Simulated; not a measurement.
(AlAs)7/(CuI)7 zinc blende (110) superlattice on AlAs, space group Pmm2.

The geometry comes from a PBE relaxation.

```yaml
crystal:
  lattice:
    - [4.05122, 0.00000, 0.00000]
    - [0.00000, 5.72716, 0.00000]
    - [0.00000, 0.00000, 30.11051]
  atoms:
    - { symbol: Al, position: [0.00000, 0.01111, 0.00760] }
    - { symbol: As, position: [0.50000, 0.24501, 0.00002] }
    - { symbol: Al, position: [0.50000, 0.48087, 0.06847] }
    - { symbol: As, position: [0.00000, 0.73051, 0.06944] }
    - { symbol: Al, position: [0.00000, 0.98359, 0.13661] }
    - { symbol: As, position: [0.50000, 0.23369, 0.13634] }
    - { symbol: Al, position: [0.50000, 0.48266, 0.20371] }
    - { symbol: As, position: [0.00000, 0.73269, 0.20371] }
    - { symbol: Al, position: [0.00000, 0.98359, 0.27081] }
    - { symbol: As, position: [0.50000, 0.23369, 0.27107] }
    - { symbol: Al, position: [0.50000, 0.48087, 0.33895] }
    - { symbol: As, position: [0.00000, 0.73051, 0.33798] }
    - { symbol: Al, position: [0.00000, 0.01111, 0.39981] }
    - { symbol: As, position: [0.50000, 0.24501, 0.40740] }
    - { symbol: Cu, position: [0.50000, 0.47313, 0.47160] }
    - { symbol: I, position: [0.00000, 0.76615, 0.47950] }
    - { symbol: Cu, position: [0.00000, 0.00671, 0.55345] }
    - { symbol: I, position: [0.50000, 0.28388, 0.55263] }
    - { symbol: Cu, position: [0.50000, 0.50258, 0.62816] }
    - { symbol: I, position: [0.00000, 0.78180, 0.62846] }
    - { symbol: Cu, position: [0.00000, 0.00417, 0.70371] }
    - { symbol: I, position: [0.50000, 0.28244, 0.70371] }
    - { symbol: Cu, position: [0.50000, 0.50258, 0.77926] }
    - { symbol: I, position: [0.00000, 0.78180, 0.77896] }
    - { symbol: Cu, position: [0.00000, 0.00671, 0.85397] }
    - { symbol: I, position: [0.50000, 0.28388, 0.85478] }
    - { symbol: Cu, position: [0.50000, 0.47313, 0.93582] }
    - { symbol: I, position: [0.00000, 0.76615, 0.92792] }
```

Calculation: HSE06 with spin-orbit coupling (plane waves to 420 eV, PAW).  Its k-point mesh 4×3×1, Fermi–Dirac width 0.01 eV. HSE06 ran on meshes of its own (4×3×1); its edges and gaps are taken over the mesh and over extra points off it, mostly where PBE has its edges.

Problem. List the levels next to the gap at (0.000, 0.000, 0.500) of this cell's own (folded) zone, from the top of the valence band (the table ends after a fixed count of bands, which can cut a degenerate set).

Solution. 
```
band  E − E_v (eV)
----  ------------
v8          -0.349
v7          -0.349
v6          -0.234
v5          -0.234
v4          -0.180
v3          -0.180
v2          -0.006
v1          -0.006
c1           1.986
c2           1.986
c3           2.400
c4           2.400
c5           2.437
c6           2.437
c7           2.652
c8           2.652
```
